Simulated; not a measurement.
Start of a relaxation of Ni-slab on ZrB2(0001), Zr-ended-slab (a run towards one local minimum of the spacing) (the planes next to the gap being Zr below and Ni above; layers strained to one cell; started ferromagnetic):

```yaml
crystal:
  lattice:
    - [6.27207, 0.00000, 0.00000]
    - [-3.13604, 5.43177, 0.00000]
    - [0.00000, 0.00000, 33.66900]
  atoms:
    - { symbol: Zr, position: [0.00000, 0.00000, 0.26731] }
    - { symbol: Zr, position: [0.00000, 0.50000, 0.26731] }
    - { symbol: Zr, position: [0.50000, 0.00000, 0.26731] }
    - { symbol: Zr, position: [0.50000, 0.50000, 0.26731] }
    - { symbol: Zr, position: [0.00000, 0.00000, 0.37186] }
    - { symbol: Zr, position: [0.00000, 0.50000, 0.37186] }
    - { symbol: Zr, position: [0.50000, 0.00000, 0.37186] }
    - { symbol: Zr, position: [0.50000, 0.50000, 0.37186] }
    - { symbol: Zr, position: [0.00000, 0.00000, 0.47640] }
    - { symbol: Zr, position: [0.00000, 0.50000, 0.47640] }
    - { symbol: Zr, position: [0.50000, 0.00000, 0.47640] }
    - { symbol: Zr, position: [0.50000, 0.50000, 0.47640] }
    - { symbol: B, position: [0.16667, 0.33333, 0.31958] }
    - { symbol: B, position: [0.16667, 0.83333, 0.31958] }
    - { symbol: B, position: [0.66667, 0.33333, 0.31958] }
    - { symbol: B, position: [0.66667, 0.83333, 0.31958] }
    - { symbol: B, position: [0.33333, 0.16667, 0.31958] }
    - { symbol: B, position: [0.33333, 0.66667, 0.31958] }
    - { symbol: B, position: [0.83333, 0.16667, 0.31958] }
    - { symbol: B, position: [0.83333, 0.66667, 0.31958] }
    - { symbol: B, position: [0.16667, 0.33333, 0.42413] }
    - { symbol: B, position: [0.16667, 0.83333, 0.42413] }
    - { symbol: B, position: [0.66667, 0.33333, 0.42413] }
    - { symbol: B, position: [0.66667, 0.83333, 0.42413] }
    - { symbol: B, position: [0.33333, 0.16667, 0.42413] }
    - { symbol: B, position: [0.33333, 0.66667, 0.42413] }
    - { symbol: B, position: [0.83333, 0.16667, 0.42413] }
    - { symbol: B, position: [0.83333, 0.66667, 0.42413] }
    - { symbol: Ni, position: [0.19048, 0.23810, 0.55366], spin: 0.7 }
    - { symbol: Ni, position: [0.33333, 0.66667, 0.55366], spin: 0.7 }
    - { symbol: Ni, position: [0.47619, 0.09524, 0.55366], spin: 0.7 }
    - { symbol: Ni, position: [0.61905, 0.52381, 0.55366], spin: 0.7 }
    - { symbol: Ni, position: [0.76190, 0.95238, 0.55366], spin: 0.7 }
    - { symbol: Ni, position: [0.90476, 0.38095, 0.55366], spin: 0.7 }
    - { symbol: Ni, position: [0.04762, 0.80952, 0.55366], spin: 0.7 }
    - { symbol: Ni, position: [0.38095, 0.47619, 0.61333], spin: 0.7 }
    - { symbol: Ni, position: [0.52381, 0.90476, 0.61333], spin: 0.7 }
    - { symbol: Ni, position: [0.66667, 0.33333, 0.61333], spin: 0.7 }
    - { symbol: Ni, position: [0.80952, 0.76190, 0.61333], spin: 0.7 }
    - { symbol: Ni, position: [0.95238, 0.19048, 0.61333], spin: 0.7 }
    - { symbol: Ni, position: [0.09524, 0.61905, 0.61333], spin: 0.7 }
    - { symbol: Ni, position: [0.23810, 0.04762, 0.61333], spin: 0.7 }
    - { symbol: Ni, position: [0.42857, 0.28572, 0.67301], spin: 0.7 }
    - { symbol: Ni, position: [0.57143, 0.71429, 0.67301], spin: 0.7 }
    - { symbol: Ni, position: [0.71429, 0.14286, 0.67301], spin: 0.7 }
    - { symbol: Ni, position: [0.85714, 0.57143, 0.67301], spin: 0.7 }
    - { symbol: Ni, position: [0.00000, 0.00000, 0.67301], spin: 0.7 }
    - { symbol: Ni, position: [0.14286, 0.42857, 0.67301], spin: 0.7 }
    - { symbol: Ni, position: [0.28571, 0.85714, 0.67301], spin: 0.7 }
    - { symbol: Ni, position: [0.19048, 0.23810, 0.73268], spin: 0.7 }
    - { symbol: Ni, position: [0.33333, 0.66667, 0.73268], spin: 0.7 }
    - { symbol: Ni, position: [0.47619, 0.09524, 0.73268], spin: 0.7 }
    - { symbol: Ni, position: [0.61905, 0.52381, 0.73268], spin: 0.7 }
    - { symbol: Ni, position: [0.76190, 0.95238, 0.73268], spin: 0.7 }
    - { symbol: Ni, position: [0.90476, 0.38095, 0.73268], spin: 0.7 }
    - { symbol: Ni, position: [0.04762, 0.80952, 0.73268], spin: 0.7 }
```

These are PBE+D3(BJ) (plane waves to 420 eV, PAW) values and carry that method's errors. No spin–orbit coupling. Its k-point mesh 6×6×1, Fermi–Dirac width 0.05 eV. A dipole correction is on.

Held fixed: the whole cell; x and y of atoms 43, 44, 45, 46, 47, 48, 49, 50, 51, 52, 53, 54, 55, 56 are held; free forces relaxed under 0.02 eV/Å.

### Question
What does it relax into, and how much energy is released?

### Answer
The energy falls by 1.353 eV, and the end has space group P3, which the start had and the run cannot lower; the largest move of an atom within the cell is 0.316 Å (Ni30). The spins listed below are starting values, not final moments: the Ni atoms next to the gap end at only 0.20 to 0.27 μB each.

```yaml
crystal:
  lattice:
    - [6.27207, 0.00000, 0.00000]
    - [-3.13604, 5.43177, 0.00000]
    - [0.00000, 0.00000, 33.66900]
  atoms:
    - { symbol: Zr, position: [0.00000, 0.00000, 0.27251] }
    - { symbol: Zr, position: [0.99999, 0.50004, 0.27249] }
    - { symbol: Zr, position: [0.50005, 0.00001, 0.27249] }
    - { symbol: Zr, position: [0.49996, 0.49995, 0.27249] }
    - { symbol: Zr, position: [0.00000, 0.00000, 0.37528] }
    - { symbol: Zr, position: [0.99986, 0.49983, 0.37526] }
    - { symbol: Zr, position: [0.49997, 0.00014, 0.37526] }
    - { symbol: Zr, position: [0.50017, 0.50003, 0.37526] }
    - { symbol: Zr, position: [0.00000, 0.00000, 0.47820] }
    - { symbol: Zr, position: [0.00268, 0.50203, 0.47918] }
    - { symbol: Zr, position: [0.49934, 0.99732, 0.47918] }
    - { symbol: Zr, position: [0.49797, 0.50066, 0.47918] }
    - { symbol: B, position: [0.16666, 0.33334, 0.32284] }
    - { symbol: B, position: [0.16667, 0.83334, 0.32284] }
    - { symbol: B, position: [0.66667, 0.33333, 0.32283] }
    - { symbol: B, position: [0.66666, 0.83333, 0.32284] }
    - { symbol: B, position: [0.33332, 0.16668, 0.32283] }
    - { symbol: B, position: [0.33333, 0.66667, 0.32286] }
    - { symbol: B, position: [0.83332, 0.16664, 0.32283] }
    - { symbol: B, position: [0.83336, 0.66668, 0.32283] }
    - { symbol: B, position: [0.16700, 0.33390, 0.42771] }
    - { symbol: B, position: [0.16690, 0.83300, 0.42771] }
    - { symbol: B, position: [0.66667, 0.33333, 0.42798] }
    - { symbol: B, position: [0.66610, 0.83310, 0.42771] }
    - { symbol: B, position: [0.33393, 0.16684, 0.42781] }
    - { symbol: B, position: [0.33333, 0.66667, 0.42768] }
    - { symbol: B, position: [0.83316, 0.16709, 0.42781] }
    - { symbol: B, position: [0.83291, 0.66607, 0.42781] }
    - { symbol: Ni, position: [0.19078, 0.24156, 0.54513], spin: 0.7 }
    - { symbol: Ni, position: [0.33333, 0.66667, 0.54428], spin: 0.7 }
    - { symbol: Ni, position: [0.47453, 0.10058, 0.55046], spin: 0.7 }
    - { symbol: Ni, position: [0.62605, 0.52547, 0.55046], spin: 0.7 }
    - { symbol: Ni, position: [0.75844, 0.94922, 0.54513], spin: 0.7 }
    - { symbol: Ni, position: [0.89942, 0.37395, 0.55046], spin: 0.7 }
    - { symbol: Ni, position: [0.05078, 0.80922, 0.54513], spin: 0.7 }
    - { symbol: Ni, position: [0.38073, 0.47686, 0.60895], spin: 0.7 }
    - { symbol: Ni, position: [0.52314, 0.90386, 0.60895], spin: 0.7 }
    - { symbol: Ni, position: [0.66667, 0.33333, 0.61137], spin: 0.7 }
    - { symbol: Ni, position: [0.81179, 0.76392, 0.60925], spin: 0.7 }
    - { symbol: Ni, position: [0.95212, 0.18821, 0.60925], spin: 0.7 }
    - { symbol: Ni, position: [0.09614, 0.61927, 0.60895], spin: 0.7 }
    - { symbol: Ni, position: [0.23608, 0.04788, 0.60925], spin: 0.7 }
    - { symbol: Ni, position: [0.42857, 0.28571, 0.67079], spin: 0.7 }
    - { symbol: Ni, position: [0.57143, 0.71429, 0.67006], spin: 0.7 }
    - { symbol: Ni, position: [0.71429, 0.14286, 0.67079], spin: 0.7 }
    - { symbol: Ni, position: [0.85714, 0.57143, 0.67079], spin: 0.7 }
    - { symbol: Ni, position: [0.00000, 0.00000, 0.67045], spin: 0.7 }
    - { symbol: Ni, position: [0.14286, 0.42857, 0.67006], spin: 0.7 }
    - { symbol: Ni, position: [0.28571, 0.85714, 0.67006], spin: 0.7 }
    - { symbol: Ni, position: [0.19048, 0.23810, 0.73128], spin: 0.7 }
    - { symbol: Ni, position: [0.33333, 0.66667, 0.73092], spin: 0.7 }
    - { symbol: Ni, position: [0.47619, 0.09524, 0.73143], spin: 0.7 }
    - { symbol: Ni, position: [0.61905, 0.52381, 0.73143], spin: 0.7 }
    - { symbol: Ni, position: [0.76190, 0.95238, 0.73128], spin: 0.7 }
    - { symbol: Ni, position: [0.90476, 0.38095, 0.73143], spin: 0.7 }
    - { symbol: Ni, position: [0.04762, 0.80952, 0.73128], spin: 0.7 }
```
